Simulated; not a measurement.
**CH3 on the 1x1 (100) surface of monoclinic HfO2 (cut with top plane 2 O), one in a 1x1 cell, started at the site 'bridge O-O (span 5.3 Å)'**

Host crystal: monoclinic HfO2, with a band gap (PBE, scalar-relativistic without spin-orbit coupling).

All values below come from PBE (plane waves to 420 eV, PAW).

Model: 28-atom slab, 9.3 Å thick at the start under the adsorbate (thin: gaps and levels are the slab's own), 4x4x1 mesh, Fermi-Dirac 0.01 eV, dipole correction, 12 atoms held, the rest relaxed; no symmetry held; spin-polarised, ending with about 1.0 μB a cell; orders that need a larger cell were not tried, no spin-orbit, no U, no dispersion correction. At the end its nearest host atom is Hf, too far off for a normal Hf–C bond, and CH3 stays a weakly held radical with its unpaired electron. In PBE it is, or lies within 0.03 eV of, the lowest of the starts that converged.

The adsorption energy against CH4(g) − ½ H2(g) is 2.13 eV and the gap of the slab on its k-mesh is 1.66 eV. The highest filled level below the top vacuum level is 6.20 eV. The change of the step from the bottom to the top vacuum level, against the clean slab comes out as -0.99 eV and the energy released by relaxation is 0.69 eV. The height of the binding atom over the mean of the host atoms within 0.3 Å of the top one is 1.423 Å, the magnetic moment of the cell comes out as 1.00 μB and the nearest host atoms of the binding atom is Hf at 2.76 Å, O at 2.99 Å, O at 3.14 Å. The largest move of a host atom is 0.14 Å and the caution is the clean host was not checked against rearrangement in a larger or rattled cell. The note is in the relaxation the adsorbate left its starting site by 0.5 Å.

A negative adsorption energy means that the adsorbate is more stable on the surface than in its reference.
